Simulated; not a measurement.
# Several settings converged on a (001) slab of Rb2ZnF4 (cut from a parent of space group no. 139; 14 atoms in the cell)

```xyz
14
Lattice="4.1352 0.0000 0.0000 0.0000 4.1352 0.0000 0.0000 0.0000 24.9168" Properties=species:S:1:pos:R:3 pbc="T T T"
Rb     0.0000     0.0000     7.0100
Rb     2.0676     2.0676    17.9068
Zn     0.0000     0.0000    15.8893
F      0.0000     0.0000    17.9168
F      2.0676     2.0676     7.0000
F      0.0000     2.0676    15.8893
F      2.0676     0.0000    15.8893
Rb     2.0676     2.0676    13.8718
Rb     0.0000     0.0000    11.0450
Zn     2.0676     2.0676     9.0275
F      2.0676     2.0676    11.0550
F      0.0000     0.0000    13.8618
F      2.0676     0.0000     9.0275
F      0.0000     2.0676     9.0275
```

Base method: PBEsol, default PAW files made with PBE (plane waves).

Base settings: basis.ecutwfc = 30.9 Ry; kpoints.mp_grid.grid = 5 5 1; hamiltonian.xc = pbesol; hamiltonian.pseudopotentials = {kind: paw} (the program's default PAW files); scf.occupations.method = fermi_dirac; scf.occupations.width = 0.0037 Ry.

The count of work is k-points × plane waves × bands × iterations; it is no time. Core times come from one kind of shared machine, to one figure; runs under 30 s give none.

**The vacuum**

The mesh stays at the base's, so the ladder's end is converged at best in this setting alone.

Only quantities that move along the ladder and can be compared are tabulated.

```csv
vacuum between outermost atoms (Å),free energy less the last step's (meV/atom),largest difference of a force vector from the last step's (eV/Å),gap on the mesh (eV),count of work / last
3.0,-19.62,0.167,4.448,0.34
4.0,-5.59,0.066,4.282,0.41
5.0,-1.28,0.016,4.169,0.44
6.0,-0.35,0.004,4.143,0.41
7.0,-0.13,0.001,4.185,0.44
8.0,0.00,0.000,4.243,0.46
10.0,-0.04,0.000,4.324,0.51
12.0,-0.02,0.000,4.360,0.56
14.0,-0.01,0.000,4.373,0.61
17.0,-0.01,0.000,4.380,0.68
20.0,-0.01,0.000,4.382,0.66
25.0,-0.04,0.000,4.382,0.88
30.0,0.00,0.000,4.382,1.0
```

Smallest vacuum between outermost atoms (Å) that holds the forces within 0.02 eV/Å of the last step, with all finer ones: 5.0, at 0.44 of the last step's count of work; the step before is off by 0.066 eV/Å.

Smallest vacuum between outermost atoms (Å) that holds the free energy within 1 meV/atom of the last step, with all finer ones: 6.0, at 0.41 of the last step's count of work; the step before is off by 1.3 meV/atom.

Smallest vacuum between outermost atoms (Å) that holds the gap on the mesh within 0.02 eV of the last step, with all finer ones: 14.0; the step before is off by 0.023 eV.

**The k-point mesh**

Only quantities that move along the ladder and can be compared are tabulated.

```csv
kpoints.mp_grid.grid,largest difference of a force vector from the last step's (eV/Å),gap on the mesh (eV),count of work / last,core time / last (rough)
2 2 1,0.014,4.199,0.083,–
3 3 1,0.000,4.466,0.083,–
4 4 1,0.000,4.197,0.17,–
5 5 1,0.000,4.373,0.17,–
6 6 1,0.000,4.197,0.28,–
7 7 1,0.000,4.301,0.28,–
8 8 1,0.000,4.197,0.42,–
9 9 1,0.000,4.261,0.42,–
11 11 1,0.000,4.240,0.58,0.6
13 13 1,0.000,4.228,0.78,0.8
15 15 1,0.000,4.220,1.0,1
```

Coarsest kpoints.mp_grid.grid that holds the forces within 0.005 eV/Å of the last step, with all finer ones: 3 3 1, at 0.083 of the last step's count of work; the step before is off by 0.014 eV/Å.

The gap on the mesh jumps up and down from mesh to mesh; it is no smooth measure of convergence.

**The plane-wave cutoff**

The mesh stays at the base's, so the ladder's end is converged at best in this setting alone.

Only quantities that move along the ladder and can be compared are tabulated.

| basis.ecutwfc | free energy less the last step's (meV/atom) | largest difference of a force vector from the last step's (eV/Å) | gap on the mesh (eV) | count of work / last |
|---|---|---|---|---|
| 15.4 Ry | 5384.57 | 0.681 | 4.917 | 0.15 |
| 18.4 Ry | 1737.90 | 0.369 | 4.678 | 0.16 |
| 21.7 Ry | 464.77 | 0.067 | 4.435 | 0.21 |
| 26.1 Ry | 60.70 | 0.015 | 4.372 | 0.24 |
| 30.9 Ry | 4.47 | 0.001 | 4.373 | 0.35 |
| 37.1 Ry | 1.01 | 0.001 | 4.376 | 0.47 |
| 46.3 Ry | 0.55 | 0.000 | 4.375 | 0.65 |
| 61.7 Ry | 0.00 | 0.000 | 4.375 | 1.0 |

Coarsest basis.ecutwfc that holds the gap on the mesh within 0.02 eV of the last step, with all finer ones: 26.1 Ry, at 0.24 of the last step's count of work; the step before is off by 0.060 eV.

Coarsest basis.ecutwfc that holds the forces within 0.02 eV/Å of the last step, with all finer ones: 26.1 Ry, at 0.24 of the last step's count of work; the step before is off by 0.067 eV/Å.

Coarsest basis.ecutwfc that holds the free energy within 5 meV/atom of the last step, with all finer ones: 30.9 Ry, at 0.35 of the last step's count of work; the step before is off by 61 meV/atom.

On the base run: the starting cell comes from a database of computed structures (which also holds hypothetical and non-ambient phases and stackings), without a prior relaxation at this level. The slab is cut from that crystal, and its faces are unrelaxed. Its lattice was rescaled by up to half a per cent. Spin polarisation is off, though cut faces can carry moments; a gap of a slab can lie between surface states. Another mesh or the band path of this cell gives a smaller gap, so this value is not converged in the mesh.

Left out of this page: 1 run of the series outside the window shown, repeating another row's setting, or not comparable.

Keys are those of the program.
